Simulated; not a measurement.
A computed series for HfN: response to strain

The parent structure is HfN in the rock salt structure (space group Fm-3m, No. 225; relaxed with 0.1 eV smearing).

```
HfN
1.0
    0.00000     2.27415     2.27415
    2.27415     0.00000     2.27415
    2.27415     2.27415     0.00000
N Hf
1 1
Direct
  0.00000   0.00000   0.00000
  0.50000   0.50000   0.50000
```

Cartesian axes are those of the cell as printed.

Strains are applied to the cell and any free atomic positions relax.

Method: Kohn–Sham DFT with the PBE functional, run with PAW and 420 eV plane waves, no spin-orbit coupling, earlier PAW set.

Candidates:
(a) isotropic strain −3.93 %
(b) tensor shear ε_xz = −1.37 %
(c) uniaxial strain ε_zz = +2.24 %

Notes on the quantities. energy relative to the base: free energy F.

**Question.** Order them by energy relative to the base, lowest first.

**Answer.** (b) tensor shear ε_xz = −1.37 % (+3.2 meV/atom), (c) uniaxial strain ε_zz = +2.24 % (+9.6 meV/atom), (a) isotropic strain −3.93 % (+153 meV/atom)

Stability against distortions was not tested. The final runs are not spin-polarised. An odd electron count without spin: HfN.
